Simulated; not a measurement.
Cubic perovskite BaZrO3 was calculated with PBE-D3(BJ) (PAW).

Settings: plane-wave cutoff 520 eV, 8×8×8 k mesh, Fermi–Dirac smearing 0.01 eV, scalar-relativistic PAW data made under PBE.

The volume scan:

```csv
V (Å³/atom),E − E_lowest (meV/atom),P (GPa)
13.957,28.99,11.02
14.254,12.41,6.94
14.551,2.99,3.28
14.848,0.00,0.00
15.145,2.78,-2.95
15.442,10.73,-5.59
15.739,23.33,-7.96
```

What bulk modulus B0 and pressure derivative B′ does a third-order Birch–Murnaghan fit give?

V0 = 14.848 Å³/atom, B0 = 155 GPa, B′ = 4.4 (fit to the energies at full precision).

Measured, for comparison: bulk modulus 189 GPa (temperature not stated, no zero-point or thermal correction; as tabulated in Sepliarsky et al. (2023), arXiv:2212.03924); equilibrium volume per atom 14.72 Å³/atom (temperature not stated, no zero-point or thermal correction; as tabulated in Evaestov et al. (2010), arXiv:1010.1170). Computed (rounded) less measured: bulk modulus -18 %, equilibrium volume per atom +0.9 %. Measured bulk moduli of BaZrO3 scatter widely, with values on both sides of the computed one, so the difference in bulk modulus doesn't show the functional's error.

Spin–orbit coupling is not included.

The result took roughly 60 core-seconds.
